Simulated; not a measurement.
System: rock-salt LaN. Method: r²SCAN (plane waves, PAW).

Run with plane-wave cutoff 560 eV, 12×12×12 k mesh, Fermi–Dirac smearing 0.01 eV, scalar-relativistic PAW data made under PBE.

The cell is scaled about its equilibrium volume:

```csv
V (Å³/atom),P (GPa),direct gap at Γ (eV),smallest gap on the k mesh (eV)
17.544,9.14,3.665,0.039
17.917,5.78,3.621,0.033
18.290,2.77,3.576,0.090
18.664,0.00,3.533,0.205
19.037,-2.50,3.492,0.313
19.410,-4.75,3.451,0.413
19.783,-6.77,3.410,0.505
```

The fundamental gap (0.21 eV at the equilibrium volume, with added k points) lies elsewhere than Γ–Γ.

Spin–orbit coupling is not included; it can close a gap this small.

The program is a first-principles code.
